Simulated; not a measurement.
# One hop of La vacancy in LaCl3 (P6_3/m), charge state -3

Defect: La vacancy in LaCl3 (P6_3/m), charge state -3. Method: PBE, PAW (plane waves to 420 eV).

Cell of 64 host sites held at the relaxed PBE lattice; the Γ point alone; Fermi-Dirac width 0.01 eV, spin-restricted; finite-size errors left in. Energies are static. Spin-orbit coupling is left out. The charge state is imposed; whether it is stable for some Fermi level was not computed. Forms of the defect that were not tried may lie lower.

Barriers: single points on a 2×2×2 k-point mesh shifted by half a step along c at the bands' geometries.

| Route | Start site over the lowest site run (eV) | Hop (Å) | Forward barrier (eV) | Backward barrier (eV) | Neighbours at the start | Neighbours at the saddle | Saddle order | Forward, on the band's own sampling (eV) |
|---|---|---|---|---|---|---|---|---|
| a nearby La atom hops onto the vacant site | 0.00 | 4.67 | 1.78 | 1.78 | Cl at 2.79, Cl at 2.82, Cl at 2.91, Cl at 2.99, Cl at 3.00, Cl at 3.04, 2 Cl at 3.06, Cl at 3.09 Å | Cl at 2.63, Cl at 2.64, 2 Cl at 2.83, Cl at 3.11, Cl at 3.20 Å | not checked | 1.77 |

The path comes from a nudged elastic band with a climbing image. This hop joins neighbouring La columns. The hop along c, to the nearest La site, is not shown and may have a lower or higher barrier.  

The whole set of runs took very roughly 1.6 core-hours.
